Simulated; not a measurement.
A periodic model of amorphous Si₃₀N₄₁Sc:

```yaml
crystal:
  lattice:
    - [9.58855, -0.00793, -0.22544]
    - [-0.00793, 9.10003, 0.21335]
    - [-0.22544, 0.21335, 9.36305]
  atoms:
    - { symbol: Si, position: [0.43523, 0.85003, 0.40484] }
    - { symbol: Si, position: [0.08537, 0.99348, 0.80378] }
    - { symbol: Si, position: [0.76894, 0.28952, 0.80108] }
    - { symbol: Si, position: [0.93965, 0.70154, 0.21007] }
    - { symbol: Si, position: [0.14906, 0.20147, 0.21634] }
    - { symbol: Si, position: [0.59478, 0.59765, 0.90243] }
    - { symbol: Si, position: [0.11345, 0.30774, 0.90721] }
    - { symbol: Si, position: [0.36514, 0.38639, 0.75061] }
    - { symbol: Si, position: [0.35428, 0.08304, 0.92840] }
    - { symbol: Si, position: [0.91483, 0.70910, 0.63783] }
    - { symbol: Si, position: [0.78344, 0.39921, 0.50092] }
    - { symbol: Si, position: [0.20976, 0.83381, 0.58486] }
    - { symbol: Si, position: [0.37015, 0.61220, 0.14065] }
    - { symbol: Si, position: [0.66056, 0.13168, 0.03223] }
    - { symbol: Si, position: [0.22923, 0.89053, 0.13253] }
    - { symbol: Si, position: [0.71698, 0.92618, 0.27702] }
    - { symbol: Si, position: [0.59172, 0.38942, 0.21344] }
    - { symbol: Si, position: [0.05875, 0.22983, 0.50430] }
    - { symbol: Si, position: [0.88233, 0.51343, 0.90904] }
    - { symbol: Si, position: [0.22389, 0.63550, 0.36772] }
    - { symbol: Si, position: [0.91362, 0.96608, 0.53532] }
    - { symbol: Si, position: [0.84915, 0.19654, 0.28123] }
    - { symbol: Si, position: [0.43890, 0.59284, 0.58979] }
    - { symbol: Si, position: [0.69691, 0.63867, 0.41492] }
    - { symbol: Si, position: [0.93820, 0.99285, 0.07996] }
    - { symbol: Si, position: [0.16076, 0.64314, 0.84554] }
    - { symbol: Si, position: [0.44050, 0.10195, 0.22034] }
    - { symbol: Si, position: [0.35105, 0.35055, 0.39700] }
    - { symbol: Si, position: [0.09984, 0.51570, 0.13154] }
    - { symbol: Si, position: [0.76749, 0.90769, 0.83289] }
    - { symbol: N, position: [0.91580, 0.30885, 0.41764] }
    - { symbol: N, position: [0.15564, 0.34490, 0.09045] }
    - { symbol: N, position: [0.71423, 0.45738, 0.87501] }
    - { symbol: N, position: [0.40541, 0.20229, 0.78114] }
    - { symbol: N, position: [0.40859, 0.40052, 0.56502] }
    - { symbol: N, position: [0.45990, 0.55879, 0.77307] }
    - { symbol: N, position: [0.93796, 0.33141, 0.86910] }
    - { symbol: N, position: [0.81205, 0.03900, 0.39181] }
    - { symbol: N, position: [0.17294, 0.13050, 0.89605] }
    - { symbol: N, position: [0.81245, 0.87258, 0.65670] }
    - { symbol: N, position: [0.32576, 0.50615, 0.29312] }
    - { symbol: N, position: [0.67320, 0.76326, 0.89083] }
    - { symbol: N, position: [0.54230, 0.95858, 0.30232] }
    - { symbol: N, position: [0.54124, 0.70394, 0.47828] }
    - { symbol: N, position: [0.52327, 0.53556, 0.08441] }
    - { symbol: N, position: [0.98115, 0.63083, 0.79860] }
    - { symbol: N, position: [0.02756, 0.81632, 0.51857] }
    - { symbol: N, position: [0.93642, 0.96624, 0.89820] }
    - { symbol: N, position: [0.48583, 0.14542, 0.04839] }
    - { symbol: N, position: [0.04098, 0.85518, 0.15859] }
    - { symbol: N, position: [0.75909, 0.98539, 0.10864] }
    - { symbol: N, position: [0.69473, 0.11297, 0.85071] }
    - { symbol: N, position: [0.71697, 0.28296, 0.62504] }
    - { symbol: N, position: [0.32027, 0.76964, 0.26185] }
    - { symbol: N, position: [0.26409, 0.06143, 0.21290] }
    - { symbol: N, position: [0.47307, 0.26325, 0.30507] }
    - { symbol: N, position: [0.17787, 0.83006, 0.76529] }
    - { symbol: N, position: [0.03349, 0.08915, 0.62454] }
    - { symbol: N, position: [0.34637, 0.94288, 0.52593] }
    - { symbol: N, position: [0.20487, 0.44332, 0.80644] }
    - { symbol: N, position: [0.98381, 0.14176, 0.18329] }
    - { symbol: N, position: [0.78053, 0.74869, 0.29086] }
    - { symbol: N, position: [0.19151, 0.25850, 0.39672] }
    - { symbol: N, position: [0.71607, 0.26438, 0.15971] }
    - { symbol: N, position: [0.33423, 0.90668, 0.99315] }
    - { symbol: N, position: [0.92844, 0.56613, 0.07834] }
    - { symbol: N, position: [0.26672, 0.65686, 0.54442] }
    - { symbol: N, position: [0.21514, 0.63033, 0.03038] }
    - { symbol: N, position: [0.06579, 0.58808, 0.29875] }
    - { symbol: N, position: [0.67167, 0.46437, 0.35984] }
    - { symbol: N, position: [0.81659, 0.57905, 0.55124] }
    - { symbol: Sc, position: [0.53607, 0.15258, 0.63286] }
```

Methods: PBE, scalar-relativistic without spin-orbit coupling; r2SCAN, scalar-relativistic without spin-orbit coupling; HSE06, scalar-relativistic without spin-orbit coupling. Neutral PBE cell, which sets geometry, pressure and energy: sampling: a 2×2×2 Γ-centred mesh; Fermi-Dirac width 0.02 eV; no spin polarisation. Exact exchange is cut at the faces of this 9 Å cell, which leaves hybrid gaps a finite-size error.

The cell was made by melting and quenching with the CHGNet potential and then relaxed with DFT. N atoms were pushed apart during the dynamics, to hinder bonds among them. The hot cell started wider than the set density and was brought back towards it in steps. It is the lowest in DFT energy of 2 quenches. It is a model cell: composition and starting density were chosen by hand, and all elements were melted together. No dispersion term was used. Cooling ran many orders faster than in experiment, which tends to leave more defects and strain. A cell of this size samples the disorder only roughly. Volume and shape were free in the relaxation.

### Question
Give the pressure and the spacing of the highest filled and lowest empty levels.

### Answer

The pressure on a 2×2×2 Γ-centred mesh comes out as 0.01 GPa and the largest force and stress component on that mesh (the relaxation ran on the zone centre alone) comes out as 0.14 eV/Å and 0.1 GPa. The gap between localised states on a 2×2×2 Γ-centred mesh (PBE) is 0.83 eV and the gap between localised states at the zone centre (PBE) is 0.84 eV. The gap between localised states at the zone centre (r2SCAN) is 1.08 eV, the gap between localised states at the zone centre (HSE06) is 1.92 eV and the distance between the nearest levels spread over more than a fifth of the atoms or a third of the atoms of their main element (six at least) (PBE, zone centre) comes out as 3.18 eV.

### Question
At PBE and the zone centre, how localised are the states just below and above the Fermi level (participation number: the atoms over which a state spreads)?

### Answer
The highest filled state is spread over 3.6 atoms' worth, largest on N65, with weights by element (charge in smoothed Voronoi cells) N 0.87, Si 0.13, Sc 0.00. The lowest empty state is spread over 4.1 atoms' worth, largest on Si18, with weights by element (charge in smoothed Voronoi cells) Si 0.59, N 0.41, Sc 0.00.

At PBE the levels at both edges of the gap are localised (band-tail or defect states), and the nearest spread-out levels lie 3.2 eV apart at the zone centre.

Neighbours within Si-Si 2.60 Å, Si-N 2.12 Å, Si-Sc 2.93 Å, N-N 1.70 Å, N-Sc 2.65 Å, Sc-Sc 3.41 Å count as bonded. Two cations that share two anions don't count as bonded, nor two that share one unless they lie closer than Si-Si 2.38 Å, Si-Sc 2.85 Å, Sc-Sc 3.32 Å.

Added carriers, by PBE, scalar-relativistic without spin-orbit coupling on the zone centre alone. Charged cells keep the cell fixed and stand in a uniform background, with no image correction, at a width of 0.01 eV; where the count is odd the moment is locked at 1 μB, unless the neutral cell bore moments. Each starts from the undistorted neutral geometry alone. PBE's self-interaction favours spread-out carriers, so it can miss traps that a hybrid finds.

### Question
What happens at PBE when the cell takes an extra electron and the atoms relax?

### Answer
Relaxation lowers the charged cell by 0.98 eV. The largest moves are Si18 0.32 Å, N60 0.07 Å, Sc72 0.07 Å, Si2 0.07 Å. The highest level that holds an electron spreads over 4.2 atoms' worth, most on N65 (weight 0.46). The neutral cell's highest filled state already lay there, and its lowest empty state lay mostly on Si18, the atom that moves most. This suggests that the Si18 level sank below the N65 level and filled, which leaves the N65 level half filled, so the latter doesn't show where the added electron went. No bond crosses its cut-off with a change of over 0.15 Å (metal-metal contacts aside). Made neutral again at that geometry, the cell lies +0.42 eV from the neutral start (a closed shell was imposed there, with levels 0.19 eV apart, so this is an upper bound).

### Question
What happens at PBE when the cell takes a hole and the atoms relax?

### Answer
Relaxation lowers the charged cell by 0.47 eV. The largest moves are N65 0.13 Å, N49 0.12 Å, N57 0.11 Å, N47 0.10 Å. The level that was emptied spreads over 3.5 atoms' worth, most on N65 (weight 0.49): a localised (trapped) carrier, which neighbours of that atom can share. No bond crosses its cut-off with a change of over 0.15 Å (metal-metal contacts aside). Made neutral again at that geometry, the cell lies +0.53 eV from the neutral start (a closed shell was imposed there, with levels 0.26 eV apart, so this is an upper bound).

A PBE run started with 1 μB on atoms that lack a bond or may hold spare charge lost its moments; other starts weren't tried.
